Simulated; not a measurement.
Consider the energy change on adding LiF to slab B from Li (bcc) and F2 (gas). Reaction: cell B + Li (bcc) + 1/2 F2 (gas) → cell A. A negative value means that the right-hand side lies lower.

Cell A: a slab of composition LiC20F built on C (diamond, Fd-3m) (100), with 16 atoms on that crystal's sites, 22 atoms, rectangular cell of 2.53 × 5.05 Å (12.8 Å²), symmetry Pmm2 within 0.02 Å, 12.1 Å thick under 15 Å of vacuum, in-plane vectors held at the crystal's; planes from bottom to top: C2 × 10 | F | Li, its two faces unlike (dipole correction applied); foreign atoms: LiF with no bond to the solid, F towards the surface, joined to its periodic images as an endless zigzag Li–F chain along the 2.53 Å axis, whose repeat is held by the slab's cell; against B it holds LiF more, on a cell with two atoms a plane; spin state with PBE: run without spin, k-point mesh 12×6×1.
```xyz
22
Lattice="2.5255 0.0000 0.0000 0.0000 5.0510 0.0000 0.0000 0.0000 26.9900" Properties=species:S:1:pos:R:3 pbc="T T T"
C      0.0000     0.5733     8.0396
C      1.2628     0.0931     8.7155
C      1.2628     1.2628     9.7885
C      0.0000     1.2628    10.6315
C      0.0000    -0.0451    11.4367
C      1.2628    -0.0453    12.3290
C      1.2628     1.2628    13.1340
C      0.0000     1.2628    13.9768
C      0.0000     0.0910    15.0510
C      1.2628     0.5729    15.7223
C      0.0000     1.9522     8.0396
C      1.2628     2.4324     8.7155
C      1.2628     3.7883     9.5088
C      0.0000     3.7883    10.4509
C      0.0000     2.5706    11.4367
C      1.2628     2.5708    12.3290
C      1.2628     3.7883    13.3145
C      0.0000     3.7883    14.2561
C      0.0000     2.4346    15.0510
C      1.2628     1.9526    15.7223
F      1.2628     1.2628    19.1977
Li     2.5255     1.2628    20.1425
```

Cell B: a slab of C (diamond, Fd-3m) cut along (100), 20 atoms, rectangular cell of 2.53 × 5.05 Å (12.8 Å²), symmetry Pmma within 0.02 Å, 7.7 Å thick under 16 Å of vacuum, in-plane vectors held at the crystal's; planes from bottom to top: C2 × 10; added, foreign or displaced atoms, above the top plane and below the bottom plane: two times C2 bound through C to 2 C at 1.51 Å; spin state with PBE: run without spin, k-point mesh 12×6×1.
```
C
1.0
    2.52552     0.00000     0.00000
    0.00000     5.05104     0.00000
    0.00000     0.00000    24.03615
C
20
Direct
  0.00000   0.11352   0.34009
  0.50000   0.01847   0.36823
  0.50000   0.25000   0.41286
  0.00000   0.25000   0.44794
  0.00000   0.99108   0.48144
  0.50000   0.99108   0.51856
  0.50000   0.25000   0.55206
  0.00000   0.25000   0.58714
  0.00000   0.01847   0.63177
  0.50000   0.11352   0.65991
  0.00000   0.38648   0.34009
  0.50000   0.48153   0.36823
  0.50000   0.75000   0.40123
  0.00000   0.75000   0.44043
  0.00000   0.50892   0.48144
  0.50000   0.50892   0.51856
  0.50000   0.75000   0.55957
  0.00000   0.75000   0.59877
  0.00000   0.48153   0.63177
  0.50000   0.38648   0.65991
```

Reference: Li (bcc, Im-3m), 1 atom in the cell, k-point mesh 24×24×24 on the run's own vectors. Conventional cell: a = b = c = 3.437 Å, α = β = γ = 90.00°.

Reference: an isolated F2 molecule (singlet) in a box of 11 × 11 × 13 Å.

All numbers come from an electronic-structure code, plane waves with PAW, its PAW set soft_1, cutoff 420 eV. The structures are at rest with PBE, within the held lattices; other levels are single points on them. HSE06 runs on coarser k-point meshes, mended by the PBE difference between the two meshes. Some cells are metallic or hold partly filled levels, where a hybrid on a coarse mesh is less sure. Neutral cells; Fermi-Dirac smearing of at most 0.10 eV in the solids, energies taken to zero width. The lattices are those relaxed with PBE or held as stated, so at other levels the solids can be strained, which adds to the spread. Larger cells are relaxed from a start prepared with the learned potential CHGNet till forces fall under 0.03 eV/Å, which some starts already meet. A dispersion term (D3(BJ), or D4 for r2SCAN) was computed beside these levels and is taken off wherever the name lacks it. Space groups of crystals are read within 0.01 Å. Static lattices, no vibrational contributions. No structure search was made; lower ones may exist. Values are for these cell sizes. The added species isn't bonded to the surface, so the value is mostly that of forming the Li–F chain from Li and F2, not an adsorption energy of LiF. Cell A has symmetry Pmm2 within 0.02 Å and got no random move, so less symmetric positions, which may lie lower, weren't tried. Cell B has symmetry Pmma within 0.02 Å and got no random move, so less symmetric positions, which may lie lower, weren't tried.

Q: What value does PBE give?

A: -3.78 eV, for cell B + Li (bcc) + 1/2 F2 (gas) → cell A.

Q: List the value at the remaining levels and say how far they part.

A: 
| Level | value (eV) | less PBE |
|---|---|---|
| HSE06 | -3.93 | -0.15 |

The levels shown span 0.15 eV, from HSE06 (-3.93) to PBE (-3.78).
